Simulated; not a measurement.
Base system: BaF2 (space group Pnma, No. 62; a = 6.6430 Å, b = 4.0134 Å, c = 7.8573 Å; a cell from a computed database, its experimental status unchecked). Axes: x, y, z lie along a, b, c of the conventional cell.

All numbers come from PBEsol, without spin-orbit coupling.

Now apply this change: every lattice vector is shortened by 1.53 %; the atoms relax in the strained cell.

Predict the stress tensor and what it implies for the stiffness.

Stress of the strained cell less that of the base (GPa, compression positive):
```
   2.89    0.00    0.00
   0.00    3.03    0.00
   0.00    0.00    3.47
```

Then B = −ΔP/(ΔV/V₀) with ΔV/V₀ = -0.0452 gives secant stiffness values (nonlinear terms included at this strain): B (at held cell shape, above the free-shape value) ≈ 69 GPa.

As a check, the harmonic strain energy −½ V₀ Δσ:ε is 7.8 meV/atom; the computed energy rise is 7.3 meV/atom.

Stability against distortions was not tested.
